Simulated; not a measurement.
# How far PBE and r2SCAN part for ZnS, 2 layers

The parent structure is ZnS in the zinc blende structure (space group F-43m, No. 216; a = 5.443 Å). Axes: x, y, z lie along the cube axes.

(Cell as relaxed with PBE.)

Levels (PAW, earlier PAW set): PBE (420 eV, scalar-relativistic without spin-orbit coupling); r2SCAN (500 eV, without spin-orbit coupling).

Each level relaxes its own structure.

```json
[
 {"base": "volume per atom", "PBE": "20.16 Å³", "r2SCAN": "19.58 Å³"},
 {"base": "lattice parameter a", "PBE": "5.443 Å", "r2SCAN": "5.390 Å"},
 {"base": "band gap", "PBE": "2.01 eV", "r2SCAN": "2.70 eV"}
]
```

The change: a free-standing slab of 2 layers (4 atoms, 2 a layer) is cut normal to [110], with 15 Å of vacuum and the in-plane cell held at bulk.

```csv
quantity,PBE,r2SCAN
band gap,2.81 eV,3.33 eV
shift of the gap caused by the change,+0.80 eV,+0.64 eV
excess energy per area of both faces (slab less bulk energy over the cell's area: twice a surface energy),0.63 J/m²,0.88 J/m²
"valence-band top at Γ (three highest levels, from the VBM)","0.00, -0.75, -1.28 eV","0.00, -0.81, -1.41 eV"
```

PBE's band gap lies 0.52 eV below r2SCAN's; PBE's shift of the gap caused by the change lies 0.16 eV above r2SCAN's; PBE's excess energy per area of both faces lies 0.25 J/m² below r2SCAN's. Neither level is exact; r2SCAN is the comparison here, not a measurement.

The excess energy carries the mismatch between the slab's and the bulk's meshes. Whether these cells are dynamically stable was not tested.
